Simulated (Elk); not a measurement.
**Converging the k-point mesh at a smearing width of 0.05 eV: Yb (Fm-3m, 1 atom in the cell)**

```
Yb
1.0
    0.00000     2.75370     2.75370
    2.75370     0.00000     2.75370
    2.75370     2.75370     0.00000
Yb
1
Direct
  0.00000   0.00000   0.00000
```

Method: Elk with PBE, all-electron FP-LAPW, Elk's shipped species files, APW+lo basis with extra local orbitals.

Base settings: xctype = 20; rgkmax = 8; stype = 3; swidth = 0.00367493 Ha; ngridk = 10 10 10; gmaxvr = 16 1/bohr; nxlo = 2; lorbcnd = true; lmaxi = 3.

In this ladder: swidth = 0.00183747 Ha.

The second cell is the first with its lattice scaled by 0.98.

Only quantities that move along the ladder and can be compared are tabulated.

The starting cell has typed, rounded lattice constants, without a prior relaxation at this level. Its lattice was rescaled by up to half a per cent. Spin polarisation is off. Values depend on the basis (sphere radii, cutoffs, local orbitals), which need not be converged.

| ngridk | free energy less the last step's (meV/atom) | energy of the compressed cell less the first (meV/atom) |
|---|---|---|
| 4 4 4 | -32.27 | -41.96 |
| 5 5 5 | -17.69 | -44.76 |
| 6 6 6 | 18.29 | -40.62 |
| 8 8 8 | -4.69 | -40.34 |
| 9 9 9 | -0.05 | -41.62 |
| 11 11 11 | 0.01 | -40.83 |
| 14 14 14 | 0.63 | -42.01 |
| 17 17 17 | 0.39 | -41.53 |
| 20 20 20 | 0.49 | -41.98 |
| 24 24 24 | 0.00 | -41.17 |

Coarsest ngridk that holds the energy of the compressed cell less the first within 2 meV/atom of the last step, with all finer ones: 6 6 6; the step before is off by 3.6 meV/atom.

Coarsest ngridk that holds the free energy within 2 meV/atom of the last step, with all finer ones: 9 9 9; the step before is off by 4.7 meV/atom.
